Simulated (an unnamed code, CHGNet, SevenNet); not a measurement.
## Volume per atom of Mg2C3 (Pnnm, No. 58; relaxed from a computed cell) at several levels of theory

No measured value is used here.

```json
[
 {"level (code)": "CHGNet 0.3.0 (CHGNet)", "value (Å³/atom)": "12.98"},
 {"level (code)": "SevenNet-0 (SevenNet)", "value (Å³/atom)": "12.73"},
 {"level (code)": "LDA (unnamed code)", "value (Å³/atom)": "12.10"},
 {"level (code)": "PBE (unnamed code)", "value (Å³/atom)": "12.76"},
 {"level (code)": "PBEsol (unnamed code)", "value (Å³/atom)": "12.49"},
 {"level (code)": "PBE-D3(BJ) (unnamed code)", "value (Å³/atom)": "12.38"},
 {"level (code)": "PBE-D4 (unnamed code)", "value (Å³/atom)": "12.50"}
]
```

CHGNet 0.3.0, SevenNet-0, LDA, PBE, PBEsol, PBE-D3(BJ), PBE-D4: the relaxation could not lower the start's symmetry, so the cell can be a saddle point above a distorted one. CHGNet's volume is close to PBE's only because errors in shape cancel: its cell has a = 4.90 Å and b = 7.23 Å, against 5.29 Å and 6.45 Å in PBE. PBE-D4: an interatomic distance in the relaxed cell lies near a switch of the dispersion term, which can move the cell. The unnamed code's density-functional and Hartree–Fock values are scalar-relativistic unless marked +SOC, with PAW data made under PBE.

Machine-learned potentials (CHGNet 0.3.0, SevenNet-0) are trained on DFT data, which may include these solids.

The unnamed code is a program for electronic structure.
